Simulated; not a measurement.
Antifluorite Rb₂S

Method: r²SCAN (plane waves, PAW).

Run with plane-wave cutoff 560 eV, 8×8×8 k mesh, Fermi–Dirac smearing 0.01 eV, scalar-relativistic PAW data made under PBE.

Cell: relaxed at this level.

```json
{
 "band_gap": "2.36 eV",
 "smallest_direct_gap_on_the_k_points_sampled": "2.73 eV",
 "lattice_constant_a": "7.771 Å"
}
```

Spin–orbit coupling is not included.

Static lattice: no zero-point or thermal effects.

The result took around 12 core-seconds (rough).
